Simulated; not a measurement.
Functionals compared on Cl on the 1x1 (10-10) surface of wurtzite ZnO (cut with top plane O + Zn), one in a 2x1 cell, started at the site 'over O at depth 0.9 Å', in the program (plane waves, PAW). The structure was relaxed with PBE; the other rows are single points on it, each with its references at the same level. Cutoff 420 eV (500 eV for r2SCAN). The points keep PBE's geometry, so the relaxation of a polaron and the settling of charge on one site are left out.

Host crystal: wurtzite ZnO, with a band gap (PBE, scalar-relativistic without spin-orbit coupling).

Set-up: 33 atoms, 9.4 Å thick at the start under the adsorbate (thin: gaps and levels are the slab's own); mesh 3x4x1; 0.01 eV smearing; dipole correction on; 16 atoms held, the rest relaxed; held to the start's symmetry, so lower structures may exist; spin-polarised, ending with about 0.7 μB a cell, a value that depends on the mesh; orders that need a larger cell were not tried, no spin-orbit, no U, no dispersion correction. The slab shows no gap over 0.04 eV on its mesh. At the end it is bonded to 2 Zn. In PBE it is, or lies within 0.03 eV of, the lowest of the starts that converged. These notes are the PBE run's. r2SCAN: The program's check for a lower electronic state was not made. Adsorption energies are against ½ Cl2(g). A negative adsorption energy means that the adsorbate is more stable on the surface than in its reference.

```
functional  adsorption energy (eV)  work function of the top face (eV)          rough cost of the single point
----------  ----------------------  ----------------------------------  --------------------------------------
PBE                          -0.35                                7.11                                       –
RPBE                         -0.26                                7.00                  roughly 6 core-minutes
r2SCAN                         [?]                                 [?]  about 13 core-minutes (a rough figure)
```

Problem. What belongs in the gaps?

Solution. 
- r2SCAN, adsorption energy (eV): -0.48
- r2SCAN, work function of the top face (eV): 7.37

The program is an electronic-structure code.
